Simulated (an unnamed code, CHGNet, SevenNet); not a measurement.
Lattice constant a of SrO2 (I4/mmm, No. 139; structure not from a measured cell) at several levels of theory

No measured value is used here.

```csv
level (code),value (Å)
CHGNet 0.3.0 (CHGNet),3.576
SevenNet-0 (SevenNet),3.580
SevenNet-l3i5 (SevenNet),3.579
LDA (unnamed code),3.475
PBE (unnamed code),3.564
PBEsol (unnamed code),3.514
PBE-D3(BJ) (unnamed code),3.540
PBE-D4 (unnamed code),3.544
r²SCAN (unnamed code),3.538
r²SCAN-D4 (unnamed code),3.530
r²SCAN+rVV10 (unnamed code),3.524
HSE06 (unnamed code),3.538
```

CHGNet 0.3.0, SevenNet-0, SevenNet-l3i5, LDA, PBE, PBEsol, PBE-D3(BJ), PBE-D4, r²SCAN, r²SCAN-D4, r²SCAN+rVV10, HSE06: the relaxation could not lower the start's symmetry, so the cell can be a saddle point above a distorted one. K meshes differ between the levels. The unnamed code's density-functional and Hartree–Fock values are scalar-relativistic unless marked +SOC, with PAW data made under PBE.

Machine-learned potentials (CHGNet 0.3.0, SevenNet-0, SevenNet-l3i5) are trained on DFT data, which may include these solids.

The unnamed code is a program for electronic structure.
